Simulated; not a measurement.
Structures of equal composition on the (0001) surface of hcp Ti: a layer of Co in place of the second plane; a layer of Co in place of the third plane. The slabs share one bottom face, and each structure is named by its start. These are constructed structures in small cells; real faces may alloy, dewet or reconstruct in larger ones, and not all known structures of the face are among them. Slabs of six planes with all that they carry, Fermi-Dirac smearing of 0.1 eV. Bottom of the slabs: a bare face, its two planes held. Relaxed from the named starts with such symmetry as they have, on meshes of like density; energies extrapolated to zero smearing; no spin-orbit coupling, no U. Spin-polarised runs, if any, are marked in brackets, and their order is one that fits the cell; the others ran without spin.

All values below come from PBE (plane waves to 420 eV, PAW).

Question: Rank these by energy per 1x1 cell (lowest first), as PBE gives it.

Answer: a layer of Co in place of the second plane (0.000 eV [spin, 0.7 μB a cell]), a layer of Co in place of the third plane (0.109 eV [spin, 0.3 μB a cell]). These are net moments. In both slabs Ti at the bare bottom face carries a moment; Ti at the top face has almost none with Co in the second plane, and one opposed to the bottom face's with Co in the third. Co carries almost none.
